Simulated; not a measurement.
The reference is CsCaH3 in the cubic perovskite structure (space group Pm-3m, No. 221; a = 4.623 Å; a cell from a computed database, its experimental status unchecked).

(Cell as relaxed with PBE.)

Levels (PAW): PBE (420 eV, spin-orbit coupling left out); r2SCAN (500 eV, without spin-orbit coupling).

Each level relaxes its own structure.

```csv
base,PBE,r2SCAN
volume per atom,19.77 Å³,19.51 Å³
lattice parameter a,4.623 Å,4.603 Å
band gap,3.16 eV,3.64 eV
```

Now apply this change: every Cs is replaced by Ba, then cell and atoms are relaxed.

```
quantity                 PBE  r2SCAN
-------------------  -------  ------
lattice parameter a  4.460 Å     [?]
band gap                zero     [?]
```

Problem. Given the PBE results, estimate those of r2SCAN.

Solution. 
- lattice parameter a, r2SCAN: 4.449 Å
- band gap, r2SCAN: zero

PBE's lattice parameter a lies 0.011 Å above r2SCAN's (0.2 %); the two agree on the band gap. Neither level is exact; r2SCAN is the comparison here, not a measurement.

Whether these cells are dynamically stable was not tested. As relaxed here, BaCaH3 is a hypothetical phase, not in the database extracts checked. The final runs are not spin-polarised. An odd electron count without spin: BaCaH3. Many cubic perovskites are stable only at high temperature; tilts and polar distortions were not tested.
